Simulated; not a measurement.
A 65-atom cell of C interstitial started as a split pair with C in diamond, charge 0, off equilibrium (a step of a relaxation). Method: PBE, PAW (plane waves to 420 eV). 2×2×2 shifted k-points, spin-polarised from a moment of 2 μB. The relaxation began from host sites, with small random moves. Other starts of this defect can end lower.

```
65
Lattice="7.143 0.000 0.000 0.000 7.143 0.000 0.000 0.000 7.143" Properties=species:S:1:pos:R:3 pbc="T T T"
C      0.017     1.749     1.752
C      1.100     0.935     0.941
C      0.893     2.668     2.672
C      1.869     0.013     1.833
C      1.868     1.827     0.012
C      2.710     0.891     2.707
C      2.710     2.703     0.894
C      0.005    -0.006     3.568
C     -0.004     1.751     5.383
C      0.904     0.871     4.472
C      0.902     2.665     6.263
C      1.868    -0.023     5.307
C      1.784     1.780     3.577
C      2.713     0.905     6.231
C      2.671     2.678     4.460
C      0.004     3.565    -0.004
C     -0.005     5.387     1.749
C      0.905     4.469     0.872
C      0.904     6.264     2.666
C      1.785     3.573     1.781
C      1.872     5.304    -0.021
C      2.670     4.456     2.678
C      2.713     6.230     0.907
C      0.005     3.565     3.569
C      0.012     5.388     5.386
C      0.893     4.468     4.469
C      1.105     6.196     6.197
C      1.787     3.561     5.355
C      1.786     5.356     3.563
C      2.713     4.429     6.244
C      2.709     6.242     4.430
C      3.575    -0.004    -0.002
C      3.580     1.796     1.796
C      4.437     0.903     0.906
C      4.482     2.677     2.679
C      5.281    -0.025     1.828
C      5.283     1.826    -0.019
C      6.250     0.870     2.664
C      6.250     2.662     0.873
C      3.576    -0.004     3.568
C      3.572     1.794     5.338
C      4.443     0.890     4.429
C      4.442     2.701     6.245
C      5.286     0.011     5.306
C      5.367     1.779     3.561
C      6.051     0.938     6.194
C      6.261     2.666     4.466
C      3.577     3.565    -0.004
C      3.571     5.334     1.797
C      4.442     4.427     0.892
C      4.442     6.240     2.705
C      5.367     3.558     1.782
C      5.282     5.308     0.012
C      6.259     4.467     2.670
C      6.045     6.198     0.938
C      3.578     3.567     3.568
C      3.581     5.336     5.340
C      4.483     4.455     4.457
C      4.441     6.228     6.232
C      5.367     3.571     5.358
C      5.368     5.355     3.574
C      6.247     4.469     6.265
C      6.247     6.264     4.470
C     -0.643     0.000    -0.011
C      0.650    -0.015     0.010
```

Task: Which atoms (counted from 1) feel the largest forces, and how much energy is released by the end of this relaxation?

Result: 
| atom | Fx | Fy | Fz | size (eV/Å) |
|---|---|---|---|---|
| C64 | -0.11 | -0.34 | 0.36 | 0.51 |
| C36 | 0.02 | 0.41 | 0.25 | 0.48 |
Relaxation lowers the energy by 0.051 eV.
